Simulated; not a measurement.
Pressure series in SiO2

Consider SiO2 in the rutile structure (space group P4_2/mnm, No. 136; a = 4.185 Å, c = 2.669 Å).

Cell and atoms are relaxed at each pressure.

Method: r2SCAN, PAW, cutoff 500 eV, scalar-relativistic without spin-orbit coupling.

Candidates:
(a) pressure 30 GPa
(b) pressure 50 GPa
(c) pressure 75 GPa
(d) pressure −2 GPa
(e) pressure 15 GPa

Base values:

```
Quantity    Value
--------  -------
Band gap  6.51 eV
```

Order them by band gap, lowest first.

(d) pressure −2 GPa (6.41 eV), (e) pressure 15 GPa (7.26 eV), (a) pressure 30 GPa (7.83 eV), (b) pressure 50 GPa (7.91 eV), (c) pressure 75 GPa (7.98 eV)

Load acts through the strain it causes; cell and atoms are relaxed under it. Whether these cells are dynamically stable was not tested. Competing high-pressure phases were not computed.
